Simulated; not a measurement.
# Cu, response to strain

Take Cu in the fcc (Cu type) structure (space group Fm-3m, No. 225; a = 3.577 Å; relaxed with 0.1 eV smearing) as the base.

Strains are applied to the cell and any free atomic positions relax.

Level of theory: r2SCAN (PAW, no SOC).

Candidates:
(a) isotropic strain −0.50 %
(b) isotropic strain −1.50 %
(c) isotropic strain −2.50 %
(d) isotropic strain −3.00 %
(e) isotropic strain −1.00 %

Notes on the quantities. energy relative to the base: free energy F.

Order them by energy relative to the base, lowest first.

(a) isotropic strain −0.50 % (+1.3 meV/atom), (e) isotropic strain −1.00 % (+5.4 meV/atom), (b) isotropic strain −1.50 % (+13 meV/atom), (c) isotropic strain −2.50 % (+36 meV/atom), (d) isotropic strain −3.00 % (+53 meV/atom)

Whether these cells are dynamically stable was not tested. The final runs are not spin-polarised.
